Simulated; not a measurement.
**BP, response to strain**

Take BP in the zinc blende structure (space group F-43m, No. 216; a = 4.5484 Å) as the base. Axes: x, y, z lie along the cube axes.

Strains are applied to the cell and any free atomic positions relax.

All numbers come from PBE, no SOC.

Candidates:
(a) uniaxial strain ε_zz = +3.00 %
(b) uniaxial strain ε_zz = −1.00 %
(c) uniaxial strain ε_zz = −2.50 %
(d) uniaxial strain ε_zz = +2.00 %

Notes on the quantities. energy relative to the base: free energy F.

Question: Order them by energy relative to the base, lowest first.

Answer: (b) uniaxial strain ε_zz = −1.00 % (+1.3 meV/atom), (d) uniaxial strain ε_zz = +2.00 % (+4.9 meV/atom), (c) uniaxial strain ε_zz = −2.50 % (+7.9 meV/atom), (a) uniaxial strain ε_zz = +3.00 % (+11 meV/atom)

No phonon test of stability was made.
